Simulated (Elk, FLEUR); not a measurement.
# LiEu3 (P6_3/mmc, 8 atoms in the cell) computed with different codes at matched settings

Self-consistent single point.

```xyz
8
Lattice="7.4780 0.0000 0.0000 -3.7390 6.4761 0.0000 0.0000 0.0000 6.1254" Properties=species:S:1:pos:R:3 pbc="T T T"
Li     0.0000     4.3174     4.5940
Li     3.7390     2.1587     1.5313
Eu     0.0000     2.1914     1.5313
Eu     3.7390     4.2847     4.5940
Eu     5.5801     1.0957     4.5940
Eu    -1.8411     5.3804     1.5313
Eu     1.8411     5.3804     1.5313
Eu     1.8979     1.0957     4.5940
```
Moments meant for the start (each program seeds them in its own way; μB, in the order of the atoms Li Li Eu Eu Eu Eu Eu Eu): 0.0 0.0 7.0 7.0 7.0 7.0 7.0 7.0.

All programs got the same cell, k-point mesh and kind of occupations, and the same starting moments (in FLEUR's words: jspins = 2; fermiSmearingEnergy = 0.00499791 Htr; mesh (inpgen div1-3) = 3 3 3); potentials, basis and cutoffs are each program's usual ones.

```csv
code,model,size of the net moment (μB/atom),k-points,cutoff
FLEUR,"PBEsol, all-electron FLAPW (FLEUR), scalar-relativistic valence",5.58,6,Kmax 3.8 1/bohr
Elk,"PBEsol, all-electron FP-LAPW, Elk's shipped species files, default APW+lo basis",5.75,8,rgkmax 7
```

The net moments differ, which can mean other magnetic states; other values may part for that reason too.

The spread over the programs that give each value: size of the net moment within 0.17 μB/atom.

The starting cell comes from a database of computed structures (which also holds hypothetical and non-ambient phases and stackings), without a prior relaxation at this level. Its lattice was rescaled by a random factor within 2.5 % of one. On FLEUR's run: Spin-orbit coupling is off. The magnetic order is the one reached from the typed start; others were not searched systematically. With U or open f shells several self-consistent states can exist. The f electrons are in the valence without U or exact exchange, which can misplace them near the Fermi level. Spin-orbit terms, which matter for f shells, are left out. Values depend on the basis (sphere radii, cutoffs, local orbitals), which need not be converged.

**Question.** Why do the programs differ, and what cannot be compared?

**Answer.** Differences of this kind can come from the potentials, where these differ, and from what each basis and cutoff leave unconverged. The zero of total energies and Fermi levels follows the potentials and each program's conventions, so they are not compared here. FLEUR and Elk treat all electrons, but the usual bases taken here (sphere radii, linearisation, local orbitals, empty states) were not tested for convergence, so the values are no reference for the others. Site moments depend on each program's spheres or projections; the total moment of the cell does not. The programs reduce the same mesh by symmetry to different extents, which changes the work and not the result.

Left out of this page: unnamed code (with a known weakness of the program); Quantum ESPRESSO (stopped by limits of time or memory).
